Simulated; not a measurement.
Start of a relaxation of TiS2 on TaS2 (TaS2 trigonal-prismatic (1H); TiS2 octahedral (1T); facing S atop S, which symmetry holds and which is mostly a maximum against sliding; layers strained to one cell):

```yaml
crystal:
  lattice:
    - [3.31285, 0.00000, 0.00000]
    - [-1.65642, 2.86901, 0.00000]
    - [0.00000, 0.00000, 27.10000]
  atoms:
    - { symbol: S, position: [0.66667, 0.33333, 0.33210] }
    - { symbol: Ta, position: [0.33333, 0.66667, 0.39004] }
    - { symbol: S, position: [0.66667, 0.33333, 0.44797] }
    - { symbol: S, position: [0.66667, 0.33333, 0.56236] }
    - { symbol: Ti, position: [0.33333, 0.66667, 0.61513] }
    - { symbol: S, position: [0.00000, 0.00000, 0.66790] }
```

The numbers are results of PBE+D3(BJ) (plane waves to 420 eV, PAW), not measurements. Scalar-relativistic, without spin–orbit coupling; the runs are not spin-polarised. Its k-point mesh 15×15×1, Fermi–Dirac width 0.05 eV. A dipole correction is on.

Held fixed: the whole cell; free forces relaxed under 0.012 eV/Å.

**Question.** What does it relax into, and how much energy is released?

**Answer.** The energy falls by 0.015 eV, and the end has space group P3m1, which the start had and the run cannot lower; the largest move of an atom within the cell is 0.109 Å (S6).

```yaml
crystal:
  lattice:
    - [3.31285, 0.00000, 0.00000]
    - [-1.65642, 2.86901, 0.00000]
    - [0.00000, 0.00000, 27.10000]
  atoms:
    - { symbol: S, position: [0.66667, 0.33333, 0.32909] }
    - { symbol: Ta, position: [0.33333, 0.66667, 0.38708] }
    - { symbol: S, position: [0.66667, 0.33333, 0.44454] }
    - { symbol: S, position: [0.66667, 0.33333, 0.56485] }
    - { symbol: Ti, position: [0.33333, 0.66667, 0.61802] }
    - { symbol: S, position: [0.00000, 0.00000, 0.67191] }
```
